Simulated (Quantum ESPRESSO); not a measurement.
σxx against uniaxial strain in bcc W (space group 229): C11 (Quantum ESPRESSO, PBE)

```xyz
1
Lattice="-1.5654 1.5892 1.5892 1.5654 -1.5892 1.5892 1.5654 1.5892 -1.5892" Properties=species:S:1:pos:R:3 pbc="T T T"
W      0.0000     0.0000     0.0000
```

Level of theory: PBE, PSlibrary PAW (PBE) pseudopotentials (plane waves; Quantum ESPRESSO 7.5). Settings: ecutwfc = 72 Ry; ecutrho = 648 Ry; occupations = smearing; smearing = fermi-dirac; degauss = 0.0036749 Ry; potentials = {W: W.pbe-spn-kjpaw_psl.1.0.0.UPF}; K_POINTS = automatic 38 38 38 0 0 0; conv_thr = 1e-10 Ry; mixing_beta = 0.7. The cell above is the first row's. The rows stretch one cube axis (x) by the strain ε and hold the other two. Stress is positive in tension. In all rows the k mesh is held.

```csv
ε (%),σxx (GPa)
-1.5,?
-1.0,-5.33
-0.5,-2.60
0.0,0.03
0.5,2.58
1.0,5.03
1.5,7.40
2.0,9.69
```

Question: Fit σxx against ε with a parabola, and predict the withheld value at ε = -1.5.

Answer: Least squares gives σxx = 0.030 + 5.1805·ε - 0.1762·ε². Residuals (row less fit): -0.003, 0.004, 0.000, 0.004, -0.004, -0.004, 0.004; standard error 0.005 (degrees of freedom: 4). The slope at ε = 0, 5.1805 GPa per cent, gives C11 ≈ 100 × 5.1805 = 518 GPa, for the static lattice. At the withheld row, σxx = 0.030 + 5.1805 × (-1.5) - 0.1762 × (-1.5)² = -8.137 GPa. The calculation gives -8.16 GPa, 0.023 GPa below the prediction (0.1 % of the range of σxx in the table). The row lies outside the fitted rows, so this is an extrapolation. From the scatter of the fitted rows alone, a prediction at this place has a standard error of 0.009 GPa, so the miss is 2.5 times that.

Carrying the step between the two nearest rows on in a straight line would have given -8.06, off by 0.10; series whose last step already gives the withheld value aren't shown. The reference cell has the volume at which an earlier scan in this program and functional put its minimum by a fit. The unstrained cell stands at a pressure of -0.03 GPa, and the constants belong to that pressure. Spin polarisation is off. Spin-orbit coupling is off. Without a gap such slopes are sensitive to mesh and smearing. Cutoffs and mesh are single choices, not tested for convergence of this quantity. Series with a scatter that would blur these digits, or in which a gap closes, are not shown. Strain series were run only where this level's volume lies within 10 % of a first guess from the measured size.
